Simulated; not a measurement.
Starting geometry of a relaxation of a model of amorphous Si$_{30}$N$_{44}$Zr$_{3}$, as a machine-learned potential (CHGNet) left it. It is a model cell: composition and starting density were chosen by hand, and all elements were melted together.

```
Zr3N44Si30
1.0
    9.55201     0.00000     0.00000
    0.00000     9.55201     0.00000
    0.00000     0.00000     9.55201
Si N Zr
30 44 3
Direct
  0.04565   0.23552   0.33339
  0.13247   0.79380   0.03931
  0.82436   0.25654   0.13260
  0.40199   0.98933   0.11940
  0.07828   0.40976   0.61937
  0.43274   0.81193   0.57388
  0.59111   0.59769   0.22771
  0.57401   0.97692   0.84965
  0.99696   0.96216   0.46135
  0.59104   0.86129   0.35243
  0.26620   0.27478   0.12419
  0.01910   0.21055   0.89167
  0.09642   0.53877   0.23047
  0.60955   0.30142   0.72587
  0.87531   0.88103   0.90290
  0.32091   0.23030   0.62745
  0.33686   0.75062   0.80389
  0.15920   0.68862   0.53969
  0.34463   0.55966   0.04988
  0.57955   0.37320   0.02833
  0.30182   0.06655   0.38069
  0.11664   0.95615   0.75081
  0.32662   0.15519   0.86480
  0.30495   0.76182   0.28116
  0.89529   0.24152   0.58897
  0.85862   0.68518   0.33801
  0.70896   0.07712   0.57498
  0.91185   0.68876   0.64898
  0.38583   0.49431   0.71182
  0.63262   0.57048   0.51235
  0.60345   0.47592   0.36086
  0.18990   0.21357   0.96803
  0.42105   0.65022   0.19398
  0.92325   0.31649   0.00261
  0.39843   0.38620   0.06698
  0.54968   0.93129   0.19326
  0.98062   0.02935   0.84506
  0.23881   0.08921   0.71543
  0.92106   0.55988   0.22209
  0.71425   0.26916   0.56402
  0.70327   0.73945   0.26224
  0.67526   0.36834   0.87792
  0.55907   0.73628   0.48322
  0.62701   0.09898   0.73050
  0.64296   0.01912   0.42362
  0.18882   0.83017   0.86471
  0.16849   0.60998   0.07556
  0.96045   0.83827   0.05461
  0.05378   0.58251   0.63636
  0.71361   0.93255   0.95207
  0.25416   0.39912   0.62246
  0.06327   0.84526   0.59757
  0.25496   0.87715   0.14950
  0.31556   0.68426   0.63014
  0.89012   0.06318   0.56631
  0.64946   0.25126   0.14600
  0.34808   0.13785   0.21549
  0.55225   0.47933   0.64676
  0.90394   0.15708   0.24963
  0.85716   0.72278   0.81120
  0.14925   0.35678   0.23770
  0.80976   0.62876   0.51289
  0.43487   0.04346   0.95124
  0.64681   0.53508   0.07277
  0.17836   0.65309   0.36274
  0.37409   0.58990   0.87183
  0.39585   0.18446   0.47721
  0.98820   0.30127   0.73493
  0.42383   0.28053   0.77129
  0.47344   0.85700   0.74665
  0.92473   0.85282   0.34593
  0.12461   0.08032   0.39978
  0.35278   0.88886   0.41931
  0.99624   0.33540   0.47525
  0.83221   0.52449   0.96888
  0.78773   0.94370   0.17335
  0.57721   0.24933   0.36082
```

All values below come from PBE, scalar-relativistic without spin-orbit coupling (plane waves to 420 eV, PAW). Sampling: the zone centre alone; Fermi-Dirac width 0.02 eV; no spin polarisation. The cell may change its volume and shape.

Bonds are counted up to Si-Si 2.60 Å, Si-N 2.32 Å, Si-Zr 2.93 Å, N-N 1.70 Å, N-Zr 2.71 Å, Zr-Zr 3.41 Å. Two cations that share two anions don't count as bonded, nor two that share one unless they lie closer than Si-Si 2.38 Å, Si-Zr 2.85 Å, Zr-Zr 3.32 Å.

Question: What does the relaxation do?

Answer: The energy falls by 25 meV/atom in 29 steps, and the largest force component goes from 0.69 to 0.022 eV/Å. Self-consistency was reached. The volume changes by +0.1 %, to 872.0 Å³ (the energy change holds a step of up to some meV/atom where a fresh plane-wave basis is taken at the new cell). Stress components of up to 0.0 GPa stay. Mean coordination at one set of cut-offs (metal atoms count anions alone where O, N, F or Cl are present): Si 4.03 to 4.07, N 3.11 to 3.14, Zr 5.33 to 5.33.

Question: Which 6 atoms move most, and how (Å, apart from the cell's own change and a common shift)?

Answer: 
```json
[
 {"atom": "Si3", "dx": "0.19", "dy": "0.56", "dz": "0.31"},
 {"atom": "N39", "dx": "-0.06", "dy": "-0.35", "dz": "0.20"},
 {"atom": "Zr75", "dx": "-0.16", "dy": "-0.03", "dz": "-0.35"},
 {"atom": "Si29", "dx": "0.10", "dy": "-0.22", "dz": "0.18"},
 {"atom": "N56", "dx": "0.18", "dy": "0.07", "dz": "0.04"},
 {"atom": "N54", "dx": "-0.11", "dy": "0.15", "dz": "-0.05"}
]
```
